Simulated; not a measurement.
## A self-consistent single point of Ni3Fe (Pm-3m, 4 atoms in the cell) with the unnamed code

Method: PBE, PAW files (plane waves; the unnamed code).

Input as run:

Unnamed-code input:
```yaml
# Ni3Fe
crystal:
  lattice:
    - [3.603250, 0.000000, 0.000000]
    - [0.000000, 3.603250, 0.000000]
    - [0.000000, 0.000000, 3.603250]
  atoms:
    - { symbol: Fe, position: [0.000000, 0.000000, 0.000000], spin: 3.0 }
    - { symbol: Ni, position: [0.000000, 0.500000, 0.500000], spin: 0.5 }
    - { symbol: Ni, position: [0.500000, 0.000000, 0.500000], spin: 0.5 }
    - { symbol: Ni, position: [0.500000, 0.500000, 0.000000], spin: 0.5 }
kpoints:
  mp_grid:
    grid: [7, 7, 7]
hamiltonian:
  xc: pbe
  pseudopotentials:
    paw: { folder: ./paw }
    kind: paw
magnetization:
  spin_polarized: true
scf:
  occupations:
    method: fermi_dirac
    width: 0.0073 Ry
output:
  forces: true
  eigenvalues: true
  stress: true
```

Output (repeated stretches shortened):

```
WARN basis.ecutwfc = 420 eV, the default
WARN dft: RAYON_NUM_THREADS=1 ignored (pool sized by the plan → 1); use --threads N
Pseudopotentials: kind: paw
Pseudopotential: Fe, paw, valence charge 16
Pseudopotential: Ni, paw, valence charge 18
Crystal: 4 atoms, lattice volume = 46.782 Å³
Basis set: ecut = 420 eV, 925 PW (Γ), exchange–correlation on 50×50×50 points (8 copies of the dense FFT grid, shifted against one another)
Bands: 45, of which v1, the nominal top of the filled ones, is band 35 counted from 1 (34 counted from 0)
Symmetry: 48 space group operations
Space group: Pm-3m (ITA 221), of the structure as read, at distance tolerance 3.6e-5 Å
Magnetic group: BNS 221.92 (UNI 1594), of the structure as read, at distance tolerance 3.6e-5 Å
k-points: 20 of 343
Initial density: superposition of atomic densities (chi_scale 0.1, normalization cell)
Starting moments: Σ|m| = 4.5 μB on 4 of 4 sites
Initial wavefunctions: pseudopotential atomic-orbital guess
Eigensolver: davidson
Functional: x = pbe(κ = 0.804, μ = 0.2195149727645171), c = pbe(β = 0.06672455060314922)
SCF iter   1: F=—  HF=-21997.965727 eV  |F-HF|=—  |Δ(HF+E_count)|=         —  Δρ=9.79e-2 (↑3.00e-2 ↓9.79e-2)  dr2=2.19e0  dr2_m=1.50e0  M=5.360 μB ∫|m|=5.600 μB  β_m=0.30  ethr=3.10e-3  ⟨swp⟩=5.8  Hψ=5949  notcnv=0  defer=16
Mixer restart at iter 1: flushing history
all-band conjugate gradients solve this SCF's bands
preconditioner: auto → Kerker (q_TF=auto, 2.918 Å⁻¹)
spin=Collinear: Kerker preconditioning applied to the charge; magnetization (m = ρ↑ − ρ↓) channel mixes plain (no charge-response kernel on spin).
SCF iter   2: F=—  HF=-21997.726847 eV  |F-HF|=—  |Δ(HF+E_count)|=   2.39e-1  Δρ=4.52e-2 (↑3.80e-2 ↓4.52e-2)  dr2=3.34e-1  dr2_m=6.74e-1  M=5.270 μB ∫|m|=5.571 μB  β_m=0.44  ethr=3.10e-3  ⟨swp⟩=2.6  Hψ=2857  notcnv=0  defer=57
SCF iter   3: F=—  HF=-21999.272296 eV  |F-HF|=—  |Δ(HF+E_count)|=    1.55e0  Δρ=1.63e-2 (↑1.63e-2 ↓1.58e-2)  dr2=3.78e-2  dr2_m=1.02e-1  M=5.134 μB ∫|m|=5.540 μB  β_m=0.53  ethr=4.77e-4  ⟨swp⟩=2.9  Hψ=3200  notcnv=0  defer=57
SCF iter   4: F=—  HF=-21999.894506 eV  |F-HF|=—  |Δ(HF+E_count)|=   6.22e-1  Δρ=1.56e-2 (↑1.19e-2 ↓1.56e-2)  dr2=2.66e-1  dr2_m=4.57e-3  M=4.984 μB ∫|m|=5.467 μB  β_m=0.55  ethr=5.39e-5  ⟨swp⟩=2.5  Hψ=3424  notcnv=0  defer=61
SCF iter   5: F=—  HF=-21999.968097 eV  |F-HF|=—  |Δ(HF+E_count)|=   7.36e-2  Δρ=7.62e-3 (↑7.62e-3 ↓7.18e-3)  dr2=7.74e-2  dr2_m=6.31e-4  M=4.966 μB ∫|m|=5.466 μB  β_m=0.69  ethr=5.39e-5  ⟨swp⟩=2.1  Hψ=2962  notcnv=0  defer=61
SCF iter   6: F=—  HF=-22000.007474 eV  |F-HF|=—  |Δ(HF+E_count)|=   3.94e-2  Δρ=5.33e-3 (↑1.36e-3 ↓5.33e-3)  dr2=9.34e-3  dr2_m=2.58e-3  M=4.938 μB ∫|m|=5.460 μB  β_m=0.85  ethr=5.39e-5  ⟨swp⟩=2.1  Hψ=3152  notcnv=0  defer=61
SCF iter   7: F=—  HF=-22000.009756 eV  |F-HF|=—  |Δ(HF+E_count)|=   2.28e-3  Δρ=1.62e-3 (↑8.35e-4 ↓1.62e-3)  dr2=1.96e-3  dr2_m=2.29e-4  M=4.939 μB ∫|m|=5.468 μB  β_m=0.88  ethr=1.33e-5  ⟨swp⟩=2.3  Hψ=3009  notcnv=0  defer=61
SCF iter   8: F=—  HF=-22000.009582 eV  |F-HF|=—  |Δ(HF+E_count)|=   1.74e-4  Δρ=1.33e-3 (↑5.20e-4 ↓1.33e-3)  dr2=9.99e-4  dr2_m=7.96e-5  M=4.936 μB ∫|m|=5.468 μB  β_m=0.94  ethr=2.80e-6  ⟨swp⟩=2.2  Hψ=2956  notcnv=0  defer=63
SCF iter   9: F=—  HF=-22000.009731 eV  |F-HF|=—  |Δ(HF+E_count)|=   1.49e-4  Δρ=3.88e-4 (↑1.26e-4 ↓3.88e-4)  dr2=9.89e-5  dr2_m=8.76e-6  M=4.935 μB ∫|m|=5.467 μB  β_m=0.97  ethr=1.43e-6  ⟨swp⟩=2.2  Hψ=2288  notcnv=0  defer=62
SCF iter  10: F=—  HF=-22000.009742 eV  |F-HF|=—  |Δ(HF+E_count)|=   1.09e-5  Δρ=1.22e-4 (↑7.57e-5 ↓1.22e-4)  dr2=1.42e-5  dr2_m=2.97e-7  M=4.936 μB ∫|m|=5.467 μB  β_m=0.99  ethr=1.41e-7  ⟨swp⟩=1.6  Hψ=2209  notcnv=0  defer=61
SCF iter  11: F=—  HF=-22000.009741 eV  |F-HF|=—  |Δ(HF+E_count)|=   8.31e-7  Δρ=3.66e-5 (↑8.08e-6 ↓3.66e-5)  dr2=6.99e-7  dr2_m=1.43e-7  M=4.936 μB ∫|m|=5.468 μB  β_m=0.99  ethr=2.02e-8  ⟨swp⟩=2.2  Hψ=2332  notcnv=0  defer=61
SCF iter  12: F=—  HF=-22000.009741 eV  |F-HF|=—  |Δ(HF+E_count)|=   2.16e-7  Δρ=2.58e-5 (↑1.22e-5 ↓2.58e-5)  dr2=4.88e-7  dr2_m=2.36e-8  M=4.936 μB ∫|m|=5.468 μB  β_m=0.90  ethr=9.99e-10  ⟨swp⟩=2.1  Hψ=2630  notcnv=0  defer=61
SCF iter  13: F=—  HF=-22000.009741 eV  |F-HF|=—  |Δ(HF+E_count)|=   2.91e-8  Δρ=3.48e-6 (↑2.74e-6 ↓3.48e-6)  dr2=9.99e-9  dr2_m=3.60e-10  M=4.936 μB ∫|m|=5.468 μB  β_m=0.95  ethr=6.97e-10  ⟨swp⟩=2.0  Hψ=2350  notcnv=0  defer=61
SCF iter  14: F=-22000.009741 eV  HF=-22000.009741 eV  |F-HF|=2.63e-9  |Δ(HF+E_count)|=   1.74e-9  Δρ=1.98e-6 (↑4.99e-7 ↓1.98e-6)  dr2=3.21e-9  dr2_m=3.34e-10  M=4.936 μB ∫|m|=5.468 μB  ethr=1.43e-11  ⟨swp⟩=7.9  Hψ=7088  notcnv=0
SCF 1 converged in 14 iterations: F = -22000.009741 eV  dr2 = 3.21e-9
SCF converged after 14 iterations
Magnetization: 4.9356 μB (37.4678 up, 32.5322 down)
Absolute magnetization: 5.4733 μB (∫|ρ↑−ρ↓|, with the PAW one-centre terms)
Spin contamination: 0.1154 ħ² per cell (⟨S²⟩ above its minimum at these occupations)
Per-site moments (μB) at R_I (Å): [(2.9754864449262195, 1.0510015350905513), (0.7103024794253201, 1.0510015350905513), (0.7103024794253208, 1.0510015350905513), (0.7103024794253205, 1.0510015350905513)]
Free energy (F): -22000.009741 eV
Harris-Foulkes:  -22000.009741 eV  (|F-HF|=2.63e-9)
Internal energy: -21999.905740 eV  (E = F + TS)
E sigma→0 (E₀):  -21999.957741 eV
Entropy (-TS):   -0.104001 eV (-26.000 meV/atom)
Fermi energy:    16.997544 eV
--- Per-component energies (eV) ---
  E_band       = -1163.974982
  E_kinetic    = 1341.855038
  E_local      = -10742.316281  (includes V_loc(G=0)·N_el)
  E_nonlocal   = -62.862919
  E_hartree    = 5497.167398
  E_xc         = -447.137512
  E_vxc        = -576.120532  (∫ρ·V_xc dr)
  E_paw        = -6350.592780  (= ΣΔE_a)
  E_vpaw       = -2118.866414  (= ΣTr[D̂ρ^β])
  E_aug_tail   = 0.001543  (compensation charges beyond the density's cutoff)
  E_ewald      = -11236.020226
  E_smearing   = -0.104001  (= −TS)
  E_closure    = -0.000000  (closes the sum)
  Σ components = -22000.009741   (vs F -22000.009741, Δ=0.00e0)
--- Forces (eV/Å), atoms counted from 1 ---
  atom   1  Fe    -0.00000000    -0.00000000    -0.00000000
   [... zero for the other atoms too ...]
  max |Σ_I F_I| component: 7.36e-29 eV/Å
--- Stress (GPa, compression-positive) ---
       -8.228279       0.000000       0.000000
        0.000000      -8.228279       0.000000
        0.000000       0.000000      -8.228279
  P = ⅓ Tr σ = -8.2283 GPa (-82.283 kbar)
  The stress holds the Pulay correction. Without it, at fixed plane waves, as pw.x and ABINIT print it: P = -8.3520 GPa
--- Band table (eV; the first three rows and the last of 40) ---
  k-point 0 ↑: bands = ["-86.7004", "-86.6762", "-86.6762", "-72.1742", "-47.1248", "-47.1248", "-47.1248", "-47.0704", "-47.0704", "-47.0704", "-47.0042", "-47.0042", "-47.0042", "-38.2011", "-38.2011", "-38.2011", "8.1499", "11.9246", "11.9246", [...]
  k-point 1 ↑: bands = ["-86.6994", "-86.6772", "-86.6762", "-72.1742", "-47.1217", "-47.1217", "-47.1198", "-47.0713", "-47.0713", "-47.0706", "-47.0094", "-47.0064", "-47.0064", "-38.2020", "-38.2012", "-38.2012", "8.4040", "11.9945", "12.0384", [...]
  k-point 2 ↑: bands = ["-86.6965", "-86.6801", "-86.6762", "-72.1742", "-47.1137", "-47.1137", "-47.1065", "-47.0740", "-47.0740", "-47.0711", "-47.0236", "-47.0116", "-47.0116", "-38.2038", "-38.2015", "-38.2015", "9.1420", "12.0217", "12.3222", [...]
  k-point 19 ↓: bands = ["-85.7596", "-85.7583", "-85.7583", "-68.7401", "-46.2440", "-46.2254", "-46.2253", "-46.2253", "-46.1308", "-46.1308", "-46.1299", "-46.1024", "-46.1024", "-34.8493", "-34.8490", "-34.8490", "12.6191", "12.8818", "12.8818", [...]
```

The run converged in 14 iterations.

The starting cell has typed, rounded lattice constants, without a prior relaxation at this level. Its lattice was rescaled by a random factor within 2.5 % of one. The magnetic order is the one reached from the typed start; others were not searched systematically. With a pressure of about -8 GPa the cell is away from its equilibrium volume at this level. The unnamed code's pressure includes its estimate of the finite-basis (Pulay) stress.
